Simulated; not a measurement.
Band offset of AlN/GaN (001) on GaN by the potential line-up, from a (001) superlattice of 6 double layers of AlN and 6 of GaN (both in the zinc blende type), in-plane lattice that of GaN strained by -3 %; the cell holds Al6N12Ga6 (AlN and GaN held in this type, which need not be the stable form). Offsets are the edge of GaN less that of AlN.

Levels used, each named beside its values: PBE (plane waves to 420 eV, PAW); r2SCAN (plane waves to 500 eV, PAW); HSE06 (plane waves to 420 eV, PAW); HSE06 with spin-orbit coupling (plane waves to 420 eV, PAW). Geometries and values that name no level are of the first. Values not marked SOC have no spin–orbit coupling; PBE gaps are too small against experiment. Its k-point mesh 8×8×1, Fermi–Dirac width 0.01 eV. HSE06 ran on meshes of its own (5×5×1, 6×6×5, 6×6×4, 5×5×4); its edges and gaps are taken over the mesh and over extra points off it, mostly where PBE has its edges.

| quantity (eV) | AlN | GaN |
|---|---|---|
| valence edge over the bulk's mean potential (HSE06) | 2.500 | 3.684 |
| conduction edge over the same (HSE06) | 7.004 | 6.551 |

In the superlattice the mean electrostatic potential energy in GaN lies -0.224 eV against that in AlN (PBE).

Question: Work out the offsets and the type of alignment.

Answer: Valence: 3.684 − (2.500) + (-0.224) = +0.96 eV. Conduction: 6.551 − (7.004) + (-0.224) = -0.68 eV. The junction is type I (straddling).
